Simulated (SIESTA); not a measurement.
Input and output of a self-consistent single point for SnO2 (P4_2/mnm, 6 atoms in the cell) (SIESTA).

Level of theory: GGA PBE, numerical atomic orbitals TZP, PseudoDojo PBE standard norm-conserving potentials (rewritten from UPF to PSML) (SIESTA).

```
SnO2
1.0
    4.87775     0.00000     0.00000
    0.00000     4.87775     0.00000
    0.00000     0.00000     3.28352
Sn O
2 4
Direct
  0.50000   0.50000   0.50000
  0.00000   0.00000   0.00000
  0.19403   0.80597   0.50000
  0.80597   0.19403   0.50000
  0.69403   0.69403   0.00000
  0.30597   0.30597   0.00000
```

Reference input (self-consistent single point, DFT, GGA PBE, numerical atomic orbitals TZP, PseudoDojo PBE standard norm-conserving potentials (rewritten from UPF to PSML)): XC.functional = GGA; XC.authors = PBE; potentials = PseudoDojo PBE standard; PAO.BasisSize = TZP; PAO.EnergyShift = 0.01 Ry; MeshCutoff = 350 Ry; kgrid.MonkhorstPack = 7 7 10; OccupationFunction = FD; ElectronicTemperature = 10 K; MaxSCFIterations = 150; SCF.Mixer.Method = Pulay; SCF.Mixer.Weight = 0.2. This run's input differs from it in these lines:

```diff
@@ -32,5 +32,5 @@
 %block kgrid.MonkhorstPack
-    7   0   0  0.0
-    0   7   0  0.0
-    0   0  10  0.0
+    3   0   0  0.0
+    0   3   0  0.0
+    0   0   5  0.0
 %endblock kgrid.MonkhorstPack
```

Output, abridged:

```
        iscf     Eharris(eV)        E_KS(eV)     FreeEng(eV)     dDmax    Ef(eV) dHmax(eV)
   scf:    1    -6070.488252    -6082.327274    -6082.327274  1.729163 -7.791624  6.703171
   scf:    2    -6090.427192    -6086.934994    -6086.934994  0.084968 -6.588940  4.121993
   scf:    3    -6088.715658    -6088.181891    -6088.181891  0.096898 -5.996212  1.545705
   scf:    4    -6088.302681    -6088.251322    -6088.251322  0.041102 -6.000780  0.171246
   scf:    5    -6088.236967    -6088.250175    -6088.250185  0.023652 -5.974249  0.167336
   [... 3 lines left out ...]
   scf:    9    -6088.255088    -6088.255089    -6088.255100  0.000107 -5.976196  0.000877
   scf:   10    -6088.255091    -6088.255090    -6088.255100  0.000116 -5.976185  0.001441
   scf:   11    -6088.255087    -6088.255089    -6088.255100  0.000143 -5.976006  0.000088
   scf:   12    -6088.255089    -6088.255089    -6088.255100  0.000009 -5.976016  0.000009
SCF Convergence by DM+H criterion
max |DM_out - DM_in|         :     0.0000092147
max |H_out - H_in|      (eV) :     0.0000089790
SCF cycle converged after 12 iterations

Using DM_out to compute the final energy and forces

siesta: E_KS(eV) =            -6088.2551

siesta: E_KS - E_eggbox =     -6088.2551

siesta: Atomic forces (eV/Ang):
     1   -0.000000   -0.000000   -0.000000
     2   -0.000000    0.000000   -0.000000
     3   -0.192634    0.192634    0.000000
     4    0.192634   -0.192634    0.000000
     5   -0.192634   -0.192634    0.000000
     6    0.192634    0.192634    0.000000
   Tot    0.000000   -0.000000    0.000000
   Max    0.192634
   Res    0.128423    sqrt( Sum f_i^2 / 3N )
   Max    0.192634    constrained

   [... lines left out ...]
siesta: FreeEng =     -6088.255100
   [... lines left out ...]
siesta:     0.019036    0.000000   -0.000000
siesta:     0.000000    0.019036   -0.000000
siesta:    -0.000000   -0.000000    0.025816

siesta: Cell volume =         78.122793 Ang**3

siesta: Pressure (static):
siesta:                Solid            Molecule  Units
siesta:          -0.00023194         -0.00025150  Ry/Bohr**3
siesta:          -0.02129618         -0.02309132  eV/Ang**3
siesta:         -34.12023734        -36.99637534  kBar
```

The run converged in 12 iterations. Against the reference run the free energy goes up by 2.4 meV/atom, the pressure goes from -3.28 to -3.41 GPa, the largest force hardly changes (0.270 to 0.272 eV/Å) and the gap on the mesh hardly changes (0.009 to 0.006 eV). This near-zero gap belongs to the setup (PBE, this basis and a stretched cell) and isn't typical of SnO2, a wide-gap semiconductor for which PBE normally gives a clear, though too small, gap.

The starting cell comes from a database of computed structures (which also holds hypothetical and non-ambient phases and stackings), without a prior relaxation at this level. Its lattice was rescaled by a random factor within 2.5 % of one. Values carry the incompleteness of an atom-centred basis. With a pressure of about -3 GPa the cell is away from its equilibrium volume at this level.
